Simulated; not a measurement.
Terminations of the (111) surface of germanium, measured from the surface 'H on every dangling bond'. Atoms come from or go to: B: alpha boron, C: graphite, Cl: ½ Cl2(g), Ge: germanium, H: ½ H2(g), N: ½ N2(g), P: black phosphorus, Si: silicon. ΔE is the energy of forming the row's surface from that one (negative: more stable at these reservoirs); the vacuum level's shift is aligned on the shared bottom. No zero-point or thermal terms. These are constructed structures in small cells; real faces may alloy, dewet or reconstruct in larger ones, and not all known structures of the face are among them. Slabs of about 15 Å with all that they carry, Fermi-Dirac smearing of 0.025 eV. Bottom of the slabs: built like the top, H on every dangling bond, free. Relaxed from the named starts with such symmetry as they have, on meshes of like density; energies extrapolated to zero smearing; no spin-orbit coupling, no U. Spin-polarised runs, if any, are marked in brackets, and their order is one that fits the cell; the others ran without spin. Where a second, spin-polarised start was run, the lower counts. A dash marks a value that is undefined for that row (no clear gap, or no work function of a gapped slab) or was not read reliably on its mesh.

The numbers are results of PBE (plane waves to 420 eV, PAW), not measurements.

```json
[
 {"surface": "B on one of 4 surface atoms (three bonds, no cap there), H on every dangling bond elsewhere", "atoms added per 1x1": "+0.25 B, -0.25 Ge, -0.25 H", "ΔE per 1x1 (eV)": "[?]", "shift of the vacuum level (eV)": "0.16", "work function (eV)": "4.56"},
 {"surface": "C on one of 4 surface atoms, Cl on every dangling bond", "atoms added per 1x1": "+0.25 C, +1 Cl, -0.25 Ge, -1 H", "ΔE per 1x1 (eV)": "-0.64", "shift of the vacuum level (eV)": "1.54", "work function (eV)": "5.91"},
 {"surface": "Si on all atoms bonded under the surface atoms, H on every dangling bond", "atoms added per 1x1": "-1 Ge, +1 Si", "ΔE per 1x1 (eV)": "[?]", "shift of the vacuum level (eV)": "-0.02", "work function (eV)": "–"},
 {"surface": "H on a one-bond Ge at depth 0.0 Å, Cl on the other 3 dangling bonds", "atoms added per 1x1": "+0.75 Cl, -0.75 H", "ΔE per 1x1 (eV)": "-1.07", "shift of the vacuum level (eV)": "1.44", "work function (eV)": "–"},
 {"surface": "P on one of 4 surface atoms, no caps (like top atoms buckled by 0.9 Å) [spin start, no net moment]", "atoms added per 1x1": "-0.25 Ge, -1 H, +0.25 P", "ΔE per 1x1 (eV)": "0.51", "shift of the vacuum level (eV)": "0.45", "work function (eV)": "4.96"},
 {"surface": "C on one of 4 atoms under the surface, H on every dangling bond", "atoms added per 1x1": "+0.25 C, -0.25 Ge", "ΔE per 1x1 (eV)": "[?]", "shift of the vacuum level (eV)": "0.04", "work function (eV)": "4.45"},
 {"surface": "B on one of 4 atoms under the surface, H on every dangling bond [spin start, no net moment]", "atoms added per 1x1": "+0.25 B, -0.25 Ge", "ΔE per 1x1 (eV)": "0.30", "shift of the vacuum level (eV)": "0.42", "work function (eV)": "–"},
 {"surface": "NH2 on every dangling bond", "atoms added per 1x1": "+1 H, +1 N", "ΔE per 1x1 (eV)": "-0.72", "shift of the vacuum level (eV)": "-0.30", "work function (eV)": "–"},
 {"surface": "Si on one of 4 surface atoms, H on every dangling bond", "atoms added per 1x1": "-0.25 Ge, +0.25 Si", "ΔE per 1x1 (eV)": "-0.02", "shift of the vacuum level (eV)": "-0.02", "work function (eV)": "–"},
 {"surface": "Si on one of 4 atoms under the surface, no caps (like top atoms buckled by 0.9 Å)", "atoms added per 1x1": "-0.25 Ge, -1 H, +0.25 Si", "ΔE per 1x1 (eV)": "0.68", "shift of the vacuum level (eV)": "-0.05", "work function (eV)": "4.27"},
 {"surface": "B on one of 4 surface atoms, no caps [spin, 2.4 μB a cell]", "atoms added per 1x1": "+0.25 B, -0.25 Ge, -1 H", "ΔE per 1x1 (eV)": "0.97", "shift of the vacuum level (eV)": "-0.01", "work function (eV)": "4.35"},
 {"surface": "C on one of 4 atoms under the surface, Cl on every dangling bond", "atoms added per 1x1": "+0.25 C, +1 Cl, -0.25 Ge, -1 H", "ΔE per 1x1 (eV)": "-0.78", "shift of the vacuum level (eV)": "1.64", "work function (eV)": "5.99"}
]
```

**Question.** What belongs in the gaps?

**Answer.** 
- B on one of 4 surface atoms (three bonds, no cap there), H on every dangling bond elsewhere, ΔE per 1x1 (eV): 0.44
- Si on all atoms bonded under the surface atoms, H on every dangling bond, ΔE per 1x1 (eV): 0.06
- C on one of 4 atoms under the surface, H on every dangling bond, ΔE per 1x1 (eV): 0.62
